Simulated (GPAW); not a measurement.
## Quick settings and what they miss: CdSe (P6_3mc, 12 atoms in the cell)

Self-consistent single point.

```
CELL_PARAMETERS angstrom
      4.39252     0.00000     0.00000
     -2.19626     3.80404     0.00000
      0.00000     0.00000    21.55393
ATOMIC_POSITIONS crystal
  Cd 0.00000 0.00000 0.00000
  Cd 0.00000 0.00000 0.50000
  Cd 0.66667 0.33333 0.83325
  Cd 0.33333 0.66667 0.33325
  Cd 0.66667 0.33333 0.16650
  Cd 0.33333 0.66667 0.66650
  Se 0.00000 0.00000 0.87460
  Se 0.00000 0.00000 0.37460
  Se 0.66667 0.33333 0.70785
  Se 0.33333 0.66667 0.20785
  Se 0.66667 0.33333 0.04150
  Se 0.33333 0.66667 0.54150
```

Method: PBE, GPAW PAW datasets PBE (gpaw-data 1.0.1) (plane waves; GPAW).

Base settings: mode = pw; ecut = 600 eV; xc = PBE; kpts = 6 6 1; mesh shift (steps) = 0.5 0.5 0.5; occupations.name = marzari-vanderbilt; occupations.width = 0.1 eV; nbands = -16; symmetry.symmorphic = false; symmetry.tolerance = 0.0005; maxiter = 100.

Tight run (finer mesh or higher cutoff; not a proven limit): ecut: 600 eV → 840 eV; kpts: 6 6 1 → 9 9 2; convergence.energy: default → 9e-12 eV/electron; convergence.density: default → 1e-07 e/electron; convergence.eigenstates: default → 9e-16. It gave Fermi level (on the code's own zero) 2.96 eV; pressure -0.59 GPa; largest force (vector length) 0.045 eV/Å.

Quick runs, as changes from the base:
- A: the base itself
- B: xc: PBE → LDA; kpts: 6 6 1 → 4 4 4; potentials: GPAW PAW datasets LDA (gpaw-data 1.0.1) [LDA (Perdew-Wang 92)]
- C: ecut: 600 eV → 300 eV; kpts: 6 6 1 → 2 2 2; occupations.name: marzari-vanderbilt → methfessel-paxton; occupations.width: 0.1 eV → 0.2 eV; occupations.order: default → 1

Dashes: energy of B, another energy zero; pressure of C, not trusted under the cutoff at which GPAW's stress was checked; time of C, under 30 s.

† marks runs with another functional, U, potentials or spin treatment: their distance from the tight run is not a convergence error alone.

The count of work is k-points × plane waves × bands × iterations; it is no time. Core times come from one kind of shared machine and are given to one figure; runs under 30 s give none.

The starting cell was generated: these elements placed on a structure prototype, without a prior relaxation; it need not be a known phase or ordering of this composition. Its lattice was rescaled by a random factor within 2.5 % of one. The run gives no clean gap (levels at the Fermi energy touch, overlap or are partly filled at this smearing), which alone does not show that the compound is a metal.

| run | energy less tight (meV/atom) | pressure less tight (GPa) | largest miss in a force vector (eV/Å) | count of work / tight | core time / tight (rough) |
|---|---|---|---|---|---|
| A | -0.2 | 0.00 | 0.001 | 0.095 | 0.1 |
| B† | – | -4.24 | 0.014 | 0.11 | 0.1 |
| C | 165.0 | – | 0.068 | 0.0052 | – |

Among the runs at the tight run's level, the energy misses run from 0.2 to 165.0 meV/atom.

Left out of this page: 2 runs of the series outside the window shown, repeating another row's setting, or not comparable; 1 run of the series unsound by tests on forces, stress, charge or solver warnings.
